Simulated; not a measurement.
A 72-atom cell of (Al,Ga)N started in the wurtzite structure, site fractions Al 0.778, Ga 0.222, short-range order -0.02 in the first shell of the mixed sites (0 is random, a negative value favours unlike neighbours), space group P1 at the end. The mixed sublattice has 36 sites.

The mixing enthalpy is taken against the end members in the wurtzite type, relaxed in the same cell and mesh.

Computed with PBE (plane waves to 420 eV, PAW). Scalar-relativistic, without spin–orbit coupling; PBE gaps are too small against experiment. Its k-point mesh 2×2×2, Fermi–Dirac width 0.01 eV.

```json
[
 {"cell": "AlN", "energy at zero smearing (eV)": "-33273.116", "PBE gap (eV)": "4.033"},
 {"cell": "GaN", "energy at zero smearing (eV)": "-150044.991", "PBE gap (eV)": "1.712"},
 {"cell": "Al7Ga2N9", "energy at zero smearing (eV)": "-59222.154", "PBE gap (eV)": "3.424"}
]
```

Q: Work out the mixing enthalpy per mixed site and the interaction parameter Ω of a regular solution, and the gap bowing b.

A: With x = 8/36 of the second end member, ΔH = [-59222.154 − 28/36 × (-33273.116) − 8/36 × (-150044.991)] / 36 = 7 meV against the separate end members. Ω = ΔH / x(1 − x) = 43 meV, which puts the top of the miscibility gap of this model at Ω / 2k = 250 K. b = [0.778 × 4.033 + 0.222 × 1.712 − 3.424] / x(1 − x) = 0.5 eV, from this one cell.
